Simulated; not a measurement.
Structure of 3C silicon carbide, Li on a C site (periodic cell): The frame is taken from a snapshot of dynamics held at 700 K (mean kinetic temperature of the stretch 637 K), run with the CHGNet potential and a short-range wall. The name is that of the starting crystal, which the dynamics can distort; the cell is held at a set size, which can lie a per cent or two off the relaxed lattice, and any defect was built in by hand and is neutral. The stretch lasted under a few ps. In this frame the Li has left the C site, which stands empty, and sits near the neighbouring tetrahedral interstitial site.

```yaml
crystal:
  lattice:
    - [8.80009, 0.00000, 0.00000]
    - [0.00000, 8.80009, 0.00000]
    - [0.00000, 0.00000, 8.80009]
  atoms:
    - { symbol: Si, position: [0.99140, 0.00278, 0.00054] }
    - { symbol: C, position: [0.13853, 0.12623, 0.37767] }
    - { symbol: Si, position: [0.00528, 0.25232, 0.24588] }
    - { symbol: C, position: [0.13319, 0.36447, 0.13289] }
    - { symbol: Si, position: [0.23341, 0.00568, 0.24222] }
    - { symbol: C, position: [0.35065, 0.12259, 0.11647] }
    - { symbol: Si, position: [0.25205, 0.25826, 0.99654] }
    - { symbol: C, position: [0.36760, 0.38252, 0.37716] }
    - { symbol: Si, position: [0.01059, 0.00688, 0.49483] }
    - { symbol: C, position: [0.12399, 0.13137, 0.86519] }
    - { symbol: Si, position: [0.99470, 0.25011, 0.75547] }
    - { symbol: C, position: [0.12131, 0.38143, 0.61709] }
    - { symbol: Si, position: [0.25664, 0.98075, 0.77858] }
    - { symbol: C, position: [0.36867, 0.11846, 0.64961] }
    - { symbol: Si, position: [0.24414, 0.25408, 0.51894] }
    - { symbol: C, position: [0.37522, 0.37577, 0.87464] }
    - { symbol: Si, position: [0.00233, 0.48878, 0.00056] }
    - { symbol: C, position: [0.12688, 0.63486, 0.38091] }
    - { symbol: Si, position: [0.98846, 0.74852, 0.26084] }
    - { symbol: C, position: [0.10624, 0.87331, 0.12662] }
    - { symbol: Si, position: [0.25611, 0.50248, 0.25926] }
    - { symbol: C, position: [0.38299, 0.61586, 0.11721] }
    - { symbol: Si, position: [0.23073, 0.71955, 0.00978] }
    - { symbol: C, position: [0.37866, 0.87383, 0.36249] }
    - { symbol: Si, position: [0.00130, 0.49513, 0.48324] }
    - { symbol: C, position: [0.12017, 0.61850, 0.86996] }
    - { symbol: Si, position: [0.98842, 0.75810, 0.74694] }
    - { symbol: C, position: [0.12876, 0.87037, 0.63380] }
    - { symbol: Si, position: [0.24416, 0.48988, 0.74703] }
    - { symbol: C, position: [0.37620, 0.61985, 0.64341] }
    - { symbol: Si, position: [0.25971, 0.74184, 0.50079] }
    - { symbol: C, position: [0.36814, 0.85448, 0.88463] }
    - { symbol: Si, position: [0.48675, 0.00734, 0.99421] }
    - { symbol: Li, position: [0.72855, 0.02407, 0.46986] }
    - { symbol: Si, position: [0.47929, 0.24606, 0.24057] }
    - { symbol: C, position: [0.63165, 0.37635, 0.13212] }
    - { symbol: Si, position: [0.76837, 0.99479, 0.20792] }
    - { symbol: C, position: [0.87338, 0.14344, 0.13019] }
    - { symbol: Si, position: [0.75544, 0.26811, 0.99021] }
    - { symbol: C, position: [0.88104, 0.38400, 0.37461] }
    - { symbol: Si, position: [0.48320, 0.98981, 0.51803] }
    - { symbol: C, position: [0.62943, 0.13412, 0.87421] }
    - { symbol: Si, position: [0.51008, 0.26220, 0.74522] }
    - { symbol: C, position: [0.62578, 0.37475, 0.63082] }
    - { symbol: Si, position: [0.74149, 0.00873, 0.73972] }
    - { symbol: C, position: [0.87623, 0.14115, 0.61435] }
    - { symbol: Si, position: [0.75317, 0.27180, 0.50132] }
    - { symbol: C, position: [0.87075, 0.37445, 0.86915] }
    - { symbol: Si, position: [0.51386, 0.49014, 0.99461] }
    - { symbol: C, position: [0.61616, 0.62407, 0.38172] }
    - { symbol: Si, position: [0.49968, 0.75499, 0.24413] }
    - { symbol: C, position: [0.62414, 0.87280, 0.09957] }
    - { symbol: Si, position: [0.74145, 0.50392, 0.26877] }
    - { symbol: C, position: [0.86997, 0.61935, 0.12161] }
    - { symbol: Si, position: [0.75916, 0.74605, 0.98740] }
    - { symbol: C, position: [0.87406, 0.89066, 0.37106] }
    - { symbol: Si, position: [0.49477, 0.49768, 0.50468] }
    - { symbol: C, position: [0.62664, 0.61846, 0.87312] }
    - { symbol: Si, position: [0.51763, 0.75312, 0.75535] }
    - { symbol: C, position: [0.62696, 0.87440, 0.61555] }
    - { symbol: Si, position: [0.76000, 0.50679, 0.74749] }
    - { symbol: C, position: [0.88665, 0.62293, 0.62982] }
    - { symbol: Si, position: [0.75638, 0.75636, 0.49553] }
    - { symbol: C, position: [0.87826, 0.88414, 0.87503] }
```

All values below come from PBE, scalar-relativistic without spin-orbit coupling (plane waves to 420 eV, PAW). Sampling: a 2×2×2 Γ-centred mesh; Fermi-Dirac width 0.02 eV; collinear spin, started from a total moment of 1 μB (at the end a net moment of 0.4 μB).

What static pressure (without the ions' kinetic part) does the frame have on this sampling and cutoff?

1.17 GPa

Which atoms bear the largest forces, and how large is the r.m.s. force component?

Si13 (4.79 eV/Å along [-0.52, 0.44, -0.73]), Si25 (4.64 eV/Å along [0.35, 0.58, 0.74]), Si43 (4.35 eV/Å along [-0.58, -0.65, 0.49]), Si39 (4.17 eV/Å along [-0.44, -0.63, 0.64]), Si23 (3.58 eV/Å along [0.55, 0.83, -0.09]), Si59 (3.45 eV/Å along [-0.92, -0.39, 0.01]), C44 (3.36 eV/Å along [0.34, 0.77, -0.54]), C8 (3.33 eV/Å along [0.42, -0.74, 0.53]). The r.m.s. component is 1.41 eV/Å.
